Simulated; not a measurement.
Start from SrTe in the rock salt structure (space group Fm-3m, No. 225; a = 6.6067 Å). Axes: x, y, z lie along the cube axes.

The values are results of DFT with PBEsol, PAW potentials and a 420 eV plane-wave cutoff, scalar-relativistic without spin-orbit coupling, not measurements.

Modification: tensor shear ε_xy = +1.14 % (engineering shear γ = 0.0228); the atoms relax in the strained cell.

Predict the stress tensor and what it implies for the stiffness.

Stress of the strained cell less that of the base (GPa, compression positive):
```
   0.00   -0.34    0.00
  -0.34    0.00    0.00
   0.00    0.00   -0.01
```

Then −Δσ/γ with γ = 2ε = 0.0228 gives relaxed-ion elastic constants: C66 ≈ 15 GPa.

Stability against distortions was not tested.
